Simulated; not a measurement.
Starting structure for Al on the 1x1 (101) surface of tetragonal HfO2 (a metastable polymorph) (cut with top plane O), one in a 2x1 cell, started at the site 'hollow Hf'.

Host crystal: tetragonal HfO2, with a band gap (PBE, scalar-relativistic without spin-orbit coupling).

```xyz
37
Lattice="7.2087 0.0000 0.0000 0.0000 6.3798 0.0000 0.0000 0.0000 27.0000" Properties=species:S:1:pos:R:3 pbc="T T T"
O      1.8022     3.1786     9.7183
O      5.4065     3.1786     9.7183
O      0.0000     0.3987     9.8915
O      3.6044     0.3987     9.8915
Hf     0.0000     4.3219    10.6690
Hf     3.6044     4.3219    10.6690
Hf     1.8022     1.2825    10.5172
Hf     5.4065     1.2825    10.5172
O      1.8022     5.2749    11.1815
O      5.4065     5.2749    11.1815
O      0.0000     2.4889    11.5079
O      3.6044     2.4889    11.5079
O      1.8022     1.0607    12.6196
O      5.4065     1.0607    12.6196
O      0.0000     4.6421    12.8574
O      3.6044     4.6421    12.8574
Hf     0.0000     2.2520    13.5836
Hf     3.6044     2.2520    13.5836
Hf     1.8022     5.5521    13.4164
Hf     5.4065     5.5521    13.4164
O      1.8022     3.1620    14.1426
O      5.4065     3.1620    14.1426
O      0.0000     0.3636    14.3804
O      3.6044     0.3636    14.3804
O      1.8022     5.3152    15.4921
O      5.4065     5.3152    15.4921
O      0.0000     2.5292    15.8185
O      3.6044     2.5292    15.8185
Hf     0.0000     0.1418    16.4828
Hf     3.6044     0.1418    16.4828
Hf     1.8022     3.4823    16.3310
Hf     5.4065     3.4823    16.3310
O      1.8022     1.0256    17.1085
O      5.4065     1.0256    17.1085
O      0.0000     4.6255    17.2817
O      3.6044     4.6255    17.2817
Al     0.9011     6.0155    19.3417
```

Method: PBE (plane waves to 420 eV, PAW).

Set-up: 37 atoms, 7.6 Å thick at the start under the adsorbate (thin: gaps and levels are the slab's own); mesh 3x3x1; 0.01 eV smearing; dipole correction on; 16 atoms held, the rest relaxed; no symmetry held; spin-polarised, no spin-orbit, no U, no dispersion correction. Held atoms (counted from 1): 1, 2, 3, 4, 5, 6, 7, 8, 9, 10, 11, 12, 13, 14, 15, 16.

Question: Which atoms move most when this structure relaxes, how far, and what energy is gained?

Answer: the energy falls by 1.24 eV. The run ends with a moment of 1.0 μB a cell. At the end it is bonded to Hf + O. In PBE it is, or lies within 0.03 eV of, the lowest of the starts that converged. Moves over a fifth of the largest (Å, atoms counted from 1):

| atom | Δx | Δy | Δz |
|---|---|---|---|
| Al37 | -0.43 | -1.88 | -0.29 |
| O35 | -0.35 | 0.28 | 0.33 |

Path of the relaxation:

```tsv
step	E − E_final (eV)	largest force component (eV/Å)
1	1.244	0.815
4	0.825	0.429
7	0.547	0.416
10	0.121	0.325
13	0.025	0.144
16	0.013	0.059
19	0.002	0.080
22	0.000	0.028
```
